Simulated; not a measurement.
Start of a relaxation of (Ga,In)(As,Sb) alloy cell Ga3In5As4Sb4 (zinc blende start), prepared with a machine-learned potential:

```
CELL_PARAMETERS angstrom
      0.00611     6.25371     6.25393
      6.25464     0.00604     6.25400
      6.25700     6.25615     0.00368
ATOMIC_POSITIONS crystal
  Ga 0.98634 0.98508 0.01368
  In 0.98392 0.00854 0.50554
  In 0.98691 0.51606 0.01913
  Ga 0.00330 0.50547 0.47936
  In 0.52012 0.99096 0.00393
  In 0.51290 0.00977 0.48087
  Ga 0.49190 0.49291 0.01656
  In 0.51633 0.49373 0.48267
  Sb 0.12368 0.12035 0.11211
  Sb 0.11845 0.13177 0.63860
  As 0.13580 0.63046 0.12579
  Sb 0.12184 0.61495 0.62303
  As 0.63414 0.13958 0.11136
  As 0.61630 0.12453 0.63240
  As 0.61872 0.62024 0.11405
  Sb 0.62937 0.61559 0.64091
```

The numbers are results of PBE (plane waves to 420 eV, PAW), not measurements. Spin–orbit coupling is left out. Its k-point mesh 4×4×4, Fermi–Dirac width 0.01 eV.

Held fixed: nothing of the cell; free forces relaxed under 0.03 eV/Å.

### Question
What does it relax into, and how much energy is released?

### Answer
The energy falls by 0.218 eV, and the end has space group P1.

```
CELL_PARAMETERS angstrom
      0.00853     6.26611     6.26503
      6.26678     0.01396     6.25960
      6.27452     6.26842     0.00622
ATOMIC_POSITIONS crystal
  Ga 0.99082 0.99268 0.00935
  In 0.98577 0.00552 0.50590
  In 0.99156 0.50861 0.00944
  Ga 0.00427 0.50523 0.48540
  In 0.51158 0.99534 0.99861
  In 0.50917 0.00793 0.48967
  Ga 0.49915 0.49555 0.01064
  In 0.50945 0.49295 0.48974
  Sb 0.12046 0.11974 0.12145
  Sb 0.11701 0.13333 0.63393
  As 0.12875 0.62912 0.12960
  Sb 0.12113 0.61975 0.62036
  As 0.63437 0.13308 0.11635
  As 0.62188 0.12486 0.62741
  As 0.62052 0.61998 0.11981
  Sb 0.63411 0.61632 0.63233
```
